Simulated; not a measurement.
Take IrO2 in the rutile structure (space group P4_2/mnm, No. 136; a = 4.529 Å, c = 3.180 Å) as the base. Axes: x, y, z lie along a, b, c of the conventional cell.

Level of theory: PBE, PAW, cutoff 420 eV, no spin-orbit coupling, earlier PAW set.

Before the change:

| Quantity | Result |
|---|---|
| Band gap | zero |
| Pressure | 0.0 GPa |

Perturbation: strain tensor (xx, yy, zz, yz, xz, xy) = (−0.10, +0.26, −0.50, +0.96, +0.78, −0.92) %; the atoms relax in the strained cell.

Q: Predict the new energy relative to the base, largest internal atomic displacement, band gap and pressure.

A: The energy goes up by 5.2 meV/atom; the largest internal atomic displacement comes out as 0.020 Å; the band gap is still zero; the pressure (mean of the normal stresses, compression positive) goes from zero to 1.4 GPa.

Without a gap, meshes like the base's 10×10×15 leave anisotropic stresses uncertain by several tenths of a GPa, and small strain energies with them. Stability against distortions was not tested. No Hubbard U is applied, and correlation can decide whether such a compound is a metal. The final runs are not spin-polarised.
